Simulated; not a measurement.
**BeSe: alloy series**

Start from BeSe in the zinc blende structure (space group F-43m, No. 216; a = 5.1289 Å).

The other end (x = 1) is BeTe in the zinc blende structure (space group F-43m, No. 216): 22.00 Å³/atom, gap 1.84 eV.

Te replaces a fraction x of Se; each row is one arrangement (x, atoms in the cell, starting space group or random), fully relaxed.

Level of theory: PBEsol (PAW; 420 eV plane waves; spin-orbit coupling left out).

| Te fraction x | volume per atom (Å³/atom) |
|---|---|
| 0 | 16.865 |
| 0.25 (Pmm2, 8 atoms) | 18.093 |
| 0.25 (Cm, 8 atoms) | 18.107 |
| 0.333 (P3m1, 6 atoms) | 18.562 |
| 0.5 (P-4m2, 8 atoms) | 19.368 |
| 0.5 (Cm, 8 atoms) | 19.349 |
| 0.667 (I-4m2, 6 atoms) | 20.237 |
| 0.75 (Amm2, 8 atoms) | ? |
| 1 | 22.003 |

### Question
Fit V(x) = (1 − x) V(0) + x V(1) − b x(1 − x) with the ends held (b = 0 is Vegard's rule) to the rows shown and predict the withheld row.

### Answer
Least squares on the printed values gives b = 0.24 Å³/atom, against 20.718 Å³/atom from the straight line alone (largest residual 0.040 Å³/atom); this predicts 20.673 Å³/atom, and the run gives 20.702 Å³/atom, 0.029 higher.

These are small ordered cells, not random alloys; other orderings at the same x differ. Spin-orbit coupling, missing from the scalar runs, can matter with Te. No phonon test of stability was made.
